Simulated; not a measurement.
The parent structure is SnSe$_{2}$ in the CdI2 type structure (space group P-3m1, No. 164; a = 3.840 Å, c = 6.006 Å; layered, stacked along the Cartesian z axis). Axes: x lies along a and z along c of the hexagonal cell.

Method: DFT with PBE-D3(BJ), PAW potentials and a 420 eV plane-wave cutoff, scalar-relativistic without spin-orbit coupling.

Base values:

- Band gap: 0.36 eV
- Gap character: indirect, K–Γ (79 % along) → k = (0, 0.400, 1/3) in the run's primitive reciprocal basis
- Smallest direct gap: 0.82 eV

Now apply this change: tensile biaxial strain of 1.02 % in the plane normal to [001], as in epitaxy on a mismatched substrate; the out-of-plane cell vector and the atoms relax.

Q: Estimate the effect on the band gap.

A: The band gap shrinks by 0.10 eV, from 0.36 eV to 0.26 eV.

Q: What happens to the gap character?

A: It doesn't change: the gap stays indirect, and both band edges stay at symmetry-equivalent k-points.

Q: Predict the new smallest direct gap.

A: The smallest direct gap drops by 0.25 eV (0.82 eV → 0.57 eV).

Q: Estimate the effect on the in-plane stress.

A: The mean in-plane stress (compression positive) comes out as -1.1 GPa.

No phonon test of stability was made. A zero or small gap of SnSe2 under biaxial strain +1.02 %, plane normal [001], relaxed out of plane can be the functional's error rather than a property of the material.
